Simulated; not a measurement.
# Ru: Ge on a Ru site, symmetric start

The parent structure is a 16-atom supercell of Ru in the hcp (Mg type) structure (space group P6_3/mmc, No. 194; a = 2.7222 Å, c = 4.2908 Å) at its relaxed geometry.

Now apply this change: a neutral Ge on a Ru site, symmetric start, atoms relaxed at fixed cell.

Calculations: DFT with PBE, PAW potentials and a 420 eV plane-wave cutoff, no spin-orbit coupling. Γ-centred 7×7×7 mesh, Fermi–Dirac width 0.05 eV.

The pressure goes from zero to 1.5 GPa and the energy gained by relaxation comes out as 0.06 eV. The largest displacement of a host atom from its site in the perfect cell comes out as 0.03 Å and the mean distance from the defect site to its nearest host atoms grows by 0.01 Å (2.66 Å → 2.67 Å).

Final structure:

```yaml
crystal:
  lattice:
    - [5.44432, 0.00000, -4.29083]
    - [-2.72216, 4.71492, 0.00000]
    - [5.44432, 0.00000, 4.29083]
  atoms:
    - { symbol: Ge, position: [0.70871, 0.33371, 0.45871] }
    - { symbol: Ru, position: [0.70528, 0.83028, 0.45528] }
    - { symbol: Ru, position: [0.96104, 0.33652, 0.71104] }
    - { symbol: Ru, position: [0.96104, 0.83556, 0.71104] }
    - { symbol: Ru, position: [0.20783, 0.33283, 0.95783] }
    - { symbol: Ru, position: [0.20744, 0.83244, 0.95744] }
    - { symbol: Ru, position: [0.45754, 0.33636, 0.20754] }
    - { symbol: Ru, position: [0.45754, 0.82873, 0.20754] }
    - { symbol: Ru, position: [0.04394, 0.16755, 0.28970] }
    - { symbol: Ru, position: [0.04394, 0.66609, 0.28970] }
    - { symbol: Ru, position: [0.28958, 0.16694, 0.54431] }
    - { symbol: Ru, position: [0.29063, 0.66621, 0.54178] }
    - { symbol: Ru, position: [0.53970, 0.16755, 0.79394] }
    - { symbol: Ru, position: [0.53970, 0.66609, 0.79394] }
    - { symbol: Ru, position: [0.79431, 0.16694, 0.03958] }
    - { symbol: Ru, position: [0.79178, 0.66621, 0.04063] }
```

In so small a cell the defect repeats every few ångströms: this is an ordered compound, not a dilute defect. The defect started on the symmetric site and kept its symmetry, so it may sit on a saddle. All final runs are without spin polarisation. The defect cell is not spin-polarised.
